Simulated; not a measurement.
A computed series for CdS: element substitutions

Start from CdS in the wurtzite structure (space group P6_3mc, No. 186; a = 4.1638 Å, c = 6.7662 Å).

Each row replaces one element on all its sites; cell and atoms are relaxed.

The values are results of plane-wave PAW DFT at the r2SCAN level (unnamed code 500 eV), no spin-orbit coupling, not measurements.

```
case     shortest interatomic distance     density
-------  -----------------------------  ----------
base                           2.544 Å  4.72 g/cm³
S → Si                         2.635 Å  4.68 g/cm³
S → P                          2.497 Å  4.90 g/cm³
Cd → Cu                        2.232 Å  4.61 g/cm³
S → Pd                         2.648 Å  7.51 g/cm³
```

No phonon test of stability was made. As relaxed here, CdSi, CdP, CuS and CdPd are hypothetical phases, not in the database extracts checked. All final runs are without spin polarisation. CdSi (to P6_3/mmc), CdP and CdPd (to P6_3/mmc) changed shape or symmetry markedly on relaxing and may have left the parent's structure type.
